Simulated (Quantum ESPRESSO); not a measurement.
# Pressure against volume in zinc-blende InAs (space group 216) (Quantum ESPRESSO, PBE)

```
InAs
1.0
    0.00000     2.97612     2.97612
    2.97612     0.00000     2.97612
    2.97612     2.97612     0.00000
In As
1 1
Direct
  0.00000   0.00000   0.00000
  0.75000   0.75000   0.75000
```

Computed with PBE, PSlibrary PAW (PBE) pseudopotentials (plane waves; Quantum ESPRESSO 7.5). Settings: ecutwfc = 65 Ry; ecutrho = 390 Ry; occupations = smearing; smearing = fermi-dirac; degauss = 0.000734986 Ry; potentials = {In: In.pbe-dn-kjpaw_psl.1.0.0.UPF, As: As.pbe-n-kjpaw_psl.1.0.0.UPF}; K_POINTS = automatic 9 9 9 0 0 0; conv_thr = 1e-10 Ry; mixing_beta = 0.5. The cell above is the first row's. The rows scale it uniformly. In all rows fractional positions and the k mesh are held.

| V (Å^3/atom) | P (GPa) |
|---|---|
| 26.3605 | 7.57 |
| 26.9335 | 5.91 |
| 27.5066 | 4.38 |
| 28.0796 | 3.02 |
| 28.6527 | 1.81 |
| 29.2257 | 0.72 |
| 29.7988 | -0.25 |
| 30.3718 | -1.12 |
| 30.9449 | ? |

### Question
Using a cubic, estimate the missing P at V = 30.9449 from the other rows, showing the fit.

### Answer
With u = V - 28.4, the rows have u = -2.0395, -1.4665, -0.8934, -0.3204, 0.2527, 0.8257, 1.3988, 1.9718. Least squares gives P = 2.328 - 2.1111·u + 0.2049·u² - 0.01048·u³. Residuals (row less fit): -0.005, 0.012, -0.005, -0.006, 0.003, 0.001, 0.003, -0.002; standard error 0.008 (degrees of freedom: 4). The fitted pressure is zero at V0 = 29.64, where dP/dV = -1.650, so B0 = -V0·dP/dV = 48.9 GPa. At the withheld row, u = 2.5449, so P = 2.328 - 2.1111 × 2.5449 + 0.2049 × 2.5449² - 0.01048 × 2.5449³ = -1.890 GPa. The calculation gives -1.89 GPa, which the fit meets to the printed digits. The row lies outside the fitted rows, so this is an extrapolation. From the scatter of the fitted rows alone, a prediction at this place has a standard error of 0.021 GPa, so the miss is 0.0 times that.

Carrying the step between the two nearest rows on in a straight line would have given -1.99, off by 0.10; series whose last step already gives the withheld value aren't shown. The scan was laid around a cell of about the measured size, scaled by a guess for this functional. The runs keep the symmetry of the cell, so they don't test it for distortions. Cutoffs and mesh are single choices, not tested for convergence of this quantity. Series with a scatter that would blur these digits are not shown. PBE is known to leave InAs with no gap near its equilibrium volume, unlike the real semiconductor.
